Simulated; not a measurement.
**PBE against PBEsol: HfO2, uniaxial strain ε_xx = +5.25 %**

Base system: HfO₂ (space group P4_2/nmc, No. 137; a = 3.605 Å, c = 5.265 Å). Axes: x, y, z lie along a, b, c of the conventional cell.

(Cell as relaxed with PBE.)

Levels (PAW, earlier PAW set): PBE (420 eV, no SOC); PBEsol (420 eV, scalar-relativistic without spin-orbit coupling).

Each level relaxes its own structure.

| base | PBE | PBEsol |
|---|---|---|
| volume per atom | 11.40 Å³ | 10.96 Å³ |
| lattice parameter a | 6.812 bohr | 6.742 bohr |
| band gap | 4.67 eV | 4.57 eV |

Now apply this change: the cell is stretched by 5.25 % along x with no lateral relaxation; the atoms relax in the strained cell.

```json
[
 {"quantity": "electron mass (principal values)", "PBE": "0.60, 0.62, 2.0 mₑ (at Γ)", "PBEsol": "[?]"},
 {"quantity": "shift of the gap caused by the change", "PBE": "-0.39 eV", "PBEsol": "[?]"},
 {"quantity": "energy relative to the base (free energy F)", "PBE": "+31 meV/atom", "PBEsol": "[?]"},
 {"quantity": "smallest direct gap", "PBE": "4.39 eV", "PBEsol": "[?]"}
]
```

### Question
Predict the PBEsol column.

### Answer

- electron mass (principal values), PBEsol: 0.57, 0.58, 1.9 mₑ (at Γ)
- shift of the gap caused by the change, PBEsol: -0.37 eV
- energy relative to the base (free energy F), PBEsol: +33 meV/atom
- smallest direct gap, PBEsol: 4.28 eV

PBE's energy relative to the base lies 2.1 meV/atom below PBEsol's; PBE's smallest direct gap lies 0.11 eV above PBEsol's. Neither level is exact; PBEsol is the comparison here, not a measurement.

With Hf present, leaving out spin-orbit coupling can change the band edges. Masses are band curvatures over ±0.01 Å⁻¹ around the edge. Whether these cells are dynamically stable was not tested. This is not the structure that HfO2 has at room temperature and ambient pressure.
